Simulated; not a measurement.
```
CELL_PARAMETERS angstrom
     -0.03239     2.81469     2.81469
      2.81469    -0.03239     2.81469
      2.81469     2.81469    -0.03239
ATOMIC_POSITIONS crystal
  Al 0.00087 0.00087 0.00087
  As 0.74913 0.74913 0.74913
```

The numbers are results of r2SCAN with spin-orbit coupling, rigid bands (plane waves, PAW), not measurements. Condition of this run: uniaxial stress along [111] of 2 GPa (compression positive) (the target of the relaxation). Geometry: cell and atoms relaxed with r2SCAN, then loaded as said.

Predict the conductivity mass (n e² τ/σ) of dilute holes at 300 K, with σ the diagonal component along a cubic axis.

0.43 mₑ. The stress makes the tensor strongly anisotropic: holes are lighter along [111] and heavier across it.

What conductivity effective mass do dilute electrons have at 300 K, again from the component along a cubic axis?

0.33 mₑ.

And the band gap?

1.63 eV at this level; semilocal functionals usually fall short of the measured gap.

Rigid bands, one relaxation time for all states, no polarons.
